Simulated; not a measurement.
We consider Ge₃N₄ (P6₃/m, No. 176; cell taken from a computed entry), described by r²SCAN (PAW).

Settings: plane-wave cutoff 600 eV, 6×6×12 k mesh (along the axes of the cell as run), scalar-relativistic PAW data made under PBE.

Computed at the level's own relaxed cell.

```xyz
14
Lattice="8.0438 0.0000 0.0000 -4.0219 6.9661 0.0000 0.0000 0.0000 3.0799" Properties=species:S:1:pos:R:3 pbc="T T T"
Ge     5.7205     1.6365     2.3100
Ge    -1.6986     5.3296     0.7700
Ge     1.4430     5.7724     0.7700
Ge     2.5789     1.1938     2.3100
Ge     3.7663     4.1359     2.3100
Ge     0.2556     2.8303     0.7700
N      4.0219     2.3220     2.3100
N      0.0000     4.6441     0.7700
N      1.4744     6.7723     2.3100
N      2.5475     0.1938     0.7700
N      2.9160     4.6630     0.7700
N      1.1059     2.3031     2.3100
N     -2.5803     4.8568     2.3100
N      6.6022     2.1093     0.7700
```

**Question.** Give the elastic tensor (Voigt notation, GPa, ions relaxed, in the Cartesian axes of the cell as printed).

**Answer.** 
```
  319.8   164.3    97.2     0.0     0.0     0.0
  164.3   319.8    97.2     0.0     0.0     0.0
   97.2    97.2   436.1     0.0     0.0     0.0
    0.0     0.0     0.0    72.6     0.0     0.0
    0.0     0.0     0.0     0.0    72.6     0.0
    0.0     0.0     0.0     0.0     0.0    77.8
```

Note: the relaxation could not lower the start's symmetry, so the cell can be a saddle point above a distorted one.

The program is an electronic-structure code.
